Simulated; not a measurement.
Response to strain in ZnCu2SnS4

The reference is ZnCu2SnS4 (space group I-4, No. 82; a = 5.317 Å, c = 10.643 Å). Axes: x, y, z lie along a, b, c of the conventional cell.

Strains are applied to the cell and any free atomic positions relax; under biaxial strain the out-of-plane vector relaxes too.

Method: LDA, PAW, cutoff 420 eV, without spin-orbit coupling.

Notes on the quantities. pressure: mean of the normal stresses, compression positive.

```tsv
case	band gap	volume per atom	pressure
base	0.14 eV	18.81 Å³	0.00 GPa
biaxial strain +0.75 %, plane normal [001], relaxed out of plane	0.10 eV	18.91 Å³	-0.46 GPa
biaxial strain +2.25 %, plane normal [001], relaxed out of plane	zero	19.09 Å³	-1.3 GPa
biaxial strain +3.00 %, plane normal [001], relaxed out of plane	zero	19.17 Å³	-1.7 GPa
```

Whether these cells are dynamically stable was not tested. All final runs are without spin polarisation. Gaps under 0.05 eV, about the width of the smearing, are given as zero. A zero or small gap of ZnCu2SnS4 can be the functional's error rather than a property of the material.
